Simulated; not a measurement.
# Converging the k-point mesh: a (111) slab of Rh (cut from a parent of space group no. 225; 5 atoms in the cell)

```
CELL_PARAMETERS angstrom
      2.70044     0.00000     0.00000
      1.35022     2.33865     0.00000
      0.00000     0.00000    22.81960
ATOMIC_POSITIONS crystal
  Rh 0.33333 0.33333 0.30675
  Rh 0.66667 0.66667 0.40338
  Rh 0.00000 0.00000 0.50000
  Rh 0.33333 0.33333 0.59662
  Rh 0.66667 0.66667 0.69325
```

Computed with PBE (plane waves, PAW).

Base settings: basis.ecutwfc = 420 eV; kpoints.mp_grid.grid = 13 13 1; hamiltonian.xc = pbe; hamiltonian.pseudopotentials = {kind: paw} (the program's default PAW files); scf.occupations.method = fermi_dirac; scf.occupations.width = 0.1 eV.

Only quantities that move along the ladder and can be compared are tabulated.

The count of work is k-points × plane waves × bands × iterations; it is no time. 

The starting cell has typed, rounded lattice constants, without a prior relaxation at this level. The slab is cut from that crystal, and its faces are unrelaxed. Its lattice was rescaled by up to half a per cent. Spin polarisation is off.

```tsv
kpoints.mp_grid.grid	free energy less the last step's (meV/atom)	largest difference of a force vector from the last step's (eV/Å)	count of work / last
3 3 1	633.48	0.839	0.030
4 4 1	-200.67	0.220	0.035
5 5 1	39.10	0.200	0.044
6 6 1	30.75	0.076	0.055
7 7 1	-30.87	0.100	0.055
9 9 1	3.19	0.015	0.083
10 10 1	-3.34	0.034	0.11
12 12 1	0.82	0.012	0.13
13 13 1	0.21	0.021	0.17
14 14 1	-0.48	0.019	0.17
16 16 1	0.26	0.012	0.24
19 19 1	0.08	0.004	0.31
22 22 1	0.05	0.001	0.36
26 26 1	0.01	0.000	0.48
31 31 1	-0.01	0.000	0.66
36 36 1	0.00	0.000	1.0
```

Coarsest kpoints.mp_grid.grid that holds the free energy within 2 meV/atom of the last step, with all finer ones: 12 12 1, at 0.13 of the last step's count of work; the step before is off by 3.3 meV/atom.

Coarsest kpoints.mp_grid.grid that holds the forces within 0.01 eV/Å of the last step, with all finer ones: 19 19 1, at 0.31 of the last step's count of work; the step before is off by 0.012 eV/Å.

Keys are those of the program.
